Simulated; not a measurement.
MgGeN2 (Pna2₁, No. 33, 16 atoms in the cell; start mp-7798), treated with LDA (plane waves, PAW).

Settings: plane-wave cutoff 520 eV, 6×6×8 k mesh (along the axes of the cell as run), Fermi–Dirac smearing 0.01 eV, scalar-relativistic PAW data made under PBE.

Cell (relaxed at this level):

```cif
data_Ge4Mg4N8
_chemical_formula_sum 'Mg4 Ge4 N8'
_space_group_name_H-M_alt 'Pna21'
_space_group_IT_number 33
_space_group_name_Hall 'P 2c -2n'
_cell_length_a 5.45193
_cell_length_b 6.55779
_cell_length_c 5.12932
_cell_angle_alpha 90.000
_cell_angle_beta 90.000
_cell_angle_gamma 90.000
loop_
_atom_site_label
_atom_site_type_symbol
_atom_site_symmetry_multiplicity
_atom_site_Wyckoff_symbol
_atom_site_fract_x
_atom_site_fract_y
_atom_site_fract_z
_atom_site_occupancy
Mg1 Mg 4 a 0.08423 0.62333 0.99996 1
Ge1 Ge 4 a 0.07404 0.12587 0.00731 1
N1 N 4 a 0.09976 0.64354 0.40512 1
N2 N 4 a 0.06031 0.10698 0.36760 1
```

Q: What does this level give for the band gap?

A: 
- band gap: 3.00 eV (direct)

Spin–orbit coupling is not included.

Computed values are for the static lattice.

Computing time: very roughly 5 core-minutes.

A start named mp-… is a Materials Project structure, which need not be a measured phase.

The program is a quantum-chemistry and plane-wave code.
